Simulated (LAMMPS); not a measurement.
Symmetric tilt boundaries about [001] in Cu (fcc) at 0 K, each the lowest of many starting structures.

Computed with classical force field (static), pair style adp, file AlCu.adp; code LAMMPS.

| rotation (°) | energy | Σ | excess volume | plane |
|---|---|---|---|---|
| 22.6 | 0.878 J/m² | 13 | 0.22 Å | (510) |
| 28.1 | 0.914 J/m² | 17 | 0.27 Å | (410) |
| 36.9 | 0.905 J/m² | 5 | 0.32 Å | (310) |
| 53.1 | 0.951 J/m² | 5 | 0.32 Å | (210) |
| 67.4 | 0.790 J/m² | 13 | 0.23 Å | (320) |
| 73.7 | 0.676 J/m² | 25 | 0.18 Å | (430) |
